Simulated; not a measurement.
# Response to strain in Hf

The parent structure is Hf in the hcp (Mg type) structure (space group P6_3/mmc, No. 194; a = 3.158 Å, c = 5.004 Å; relaxed with 0.1 eV smearing). Axes: x lies along a and z along c of the hexagonal cell.

Strains are applied to the cell and any free atomic positions relax.

All numbers come from an electronic-structure code, PBEsol, PAW, cutoff 420 eV, scalar-relativistic without spin-orbit coupling.

Candidates:
(a) uniaxial strain ε_xx = −2.00 %
(b) uniaxial strain ε_xx = −2.50 %
(c) uniaxial strain ε_xx = −1.00 %

Notes on the quantities. energy relative to the base: free energy F.

Order them by energy relative to the base, highest first.

(b) uniaxial strain ε_xx = −2.50 % (+8.1 meV/atom), (a) uniaxial strain ε_xx = −2.00 % (+5.1 meV/atom), (c) uniaxial strain ε_xx = −1.00 % (+1.3 meV/atom)

Whether these cells are dynamically stable was not tested. The final runs are not spin-polarised.
